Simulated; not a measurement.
YN under load (space group Fm-3m), r2SCAN, rigid bands. Condition of this run: hydrostatic pressure of -9 GPa (compression positive) (the target of the relaxation). Band gap 0.64 eV, N_c = 1.47e19 cm⁻³ and N_v = 3.85e19 cm⁻³ at 300 K, conductivity masses of 0.242 mₑ (electrons) and 0.531 mₑ (holes). Take k_BT = 0.02585 eV.

### Question
What thermal injection velocity √(2k_BT/πm) limits a ballistic channel?

### Answer
1.09e7 cm/s for electrons and 7.38e6 cm/s for holes, a ratio of √(m_h/m_e) = 1.48, for dilute carriers.

### Question
What built-in voltage has an abrupt junction with N_A = 1e17 and N_D = 1e18 cm⁻³, all dopants ionised?

### Answer
V_bi = E_g/e − (k_BT/e) ln(N_c N_v/(N_A N_D)) = 0.64 − 0.02585 × 8.64 = 0.42 V, for the computed gap.

### Question
A film of it is 5 nm thick. Estimate the confinement energies in an infinite well.

### Answer
ħ²π²/(2m t²) = 0.376 eV·nm²/(m/mₑ × t²) gives 62.2 meV for electrons and 28.3 meV for holes, so the gap would widen to about 0.73 eV. Finite barriers and nonparabolic bands lower this, and with several valleys or bands the heaviest mass along the normal sets the lowest level, not this average.

Rigid bands with the computed gap; masses take one relaxation time for all states. Spin-orbit coupling is left out; where it splits the top of the valence band, N_v and the p-type Seebeck coefficient come out somewhat high without it. Geometry: cell and atoms relaxed with PBEsol.
